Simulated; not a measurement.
# CsSnI3: biaxial strain +2.50 %, plane normal [111], relaxed out of plane

The reference is CsSnI3 in the cubic perovskite structure (space group Pm-3m, No. 221; a = 6.271 Å). Axes: x, y, z lie along the cube axes.

One thing is altered: biaxial strain +2.50 %, plane normal [111], relaxed out of plane (Cartesian); in-plane vectors clamped, the third vector and the atoms free.

Calculations: unnamed code, PBE, PAW, cutoff 420 eV, without spin-orbit coupling. Γ-centred 6×6×6 mesh, Fermi–Dirac width 0.05 eV.

| quantity | base | changed | shift |
|---|---|---|---|
| space group | Pm-3m (No. 221) | R-3m (No. 166) | – |
| shortest interatomic distance | 3.136 Å | 3.164 Å | +0.028 Å |
| energy relative to the base (free energy F) | 0 meV/atom | +2.8 meV/atom | +2.8 meV/atom |
| pressure (mean of the normal stresses, compression positive) | 0.11 GPa | -0.27 GPa | -0.38 GPa |
| band gap | 0.45 eV | 0.50 eV | +0.05 eV |
| gap character | – | direct at T | – |
| electron mass | – | 0.060 mₑ out of plane, 0.21 mₑ in plane (at R) | – |
| hole mass | 0.048 mₑ (at R) | 0.060 mₑ (at R) | – |
| valley order (the lowest conduction-band minima on the path, energy above the VBM, named in the base's zone) | R along ⟨111⟩ 0.45 eV | R along [111] 0.50 eV; M along [110] 0.95 eV | – |
| out-of-plane strain | – | -2.40 % | – |
| ratio −ε⊥/ε∥ | – | 0.96 | – |

Final structure (turned so that z lies along the plane normal):

```yaml
crystal:
  lattice:
    - [9.09070, 0.00000, 0.00000]
    - [4.54535, 7.87278, 0.00000]
    - [4.54535, -2.62426, 3.53389]
  atoms:
    - { symbol: Cs, position: [0.00000, 0.00000, 0.00000] }
    - { symbol: Sn, position: [0.00000, 0.50000, 0.50000] }
    - { symbol: I, position: [0.50000, 0.00000, 0.00000] }
    - { symbol: I, position: [0.00000, 0.50000, 0.00000] }
    - { symbol: I, position: [0.50000, 0.50000, 0.00000] }
```

With I present, leaving out spin-orbit coupling can change the band edges. Effective masses come from finite differences of ±0.01 Å⁻¹. No phonon test of stability was made. Many cubic perovskites are stable only at high temperature; tilts and polar distortions were not tested. Labels are those of the standard path for the cell's own space group.
